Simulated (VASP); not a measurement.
# SiC: stress against strain

SiC (zinc blende, F-43m, 10.159 Å³/atom and stress up to 0.16 GPa in the relaxed cell, cube axes along x, y and z) under a strain ε along a cube axis (axis z), the other axes held. LDA in VASP (plane waves, PAW), 600 eV, 12×12×12 Γ-centred mesh, Gaussian smearing 0.05 eV; ions are relaxed, or left where forces stay under 0.02 eV/Å, within the symmetry of each cell. Stress is positive for a compressed cell.

Here s stands for strain and y for stress zz.

| strain (%) | stress zz (GPa) |
|---|---|
| -1.50 | 5.92 |
| -1.00 | 3.88 |
| -0.50 | 1.85 |
| 0.00 | -0.16 |
| 0.50 | -2.17 |
| 1.00 | -4.16 |
| 1.50 | -6.15 |
| 3.00 | ? |

Taking a straight line for y over the 7 complete rows: Means: s 0, y -0.141. About the means, the sum of products is -28.155 and the sum of squares of s is 7.0000; the slope is their ratio. Least squares gives y = -0.141 - 4.0221·s. Residuals (row less fit): 0.028, -0.001, -0.020, -0.019, -0.018, 0.003, 0.024; standard error 0.022 (degrees of freedom: 5). The slope gives the elastic constant C11 = 402.2 ± 0.8 GPa (± standard error of the fit, which holds the terms cut off).

Q: Predict the withheld y at s = 3.00 from the fit, and compare with the calculation.

A: y = -0.141 - 4.0221 × 3.0 = -12.207 GPa. The calculation gives -12.02 GPa, 0.187 GPa above the prediction (1.0 % of the range of y in the table). The row lies outside the fitted rows, so this is an extrapolation. From the scatter of the fitted rows alone, a prediction at this place has a standard error of 0.035 GPa, so the miss is 5.3 times that.

A polynomial of degree 2 through the 12 other runs of the series gives -12.03 there, so most of the miss is curvature that the fit leaves out. Rows are the converged runs of the series near zero and its far end, less any whose ions stayed unrelaxed beside relaxed ones; series whose fitted rows scatter by over a few per cent of the range, as at a crossing or softening among them, aren't shown in this form. Most that stay on the fit to the last digits aren't either.
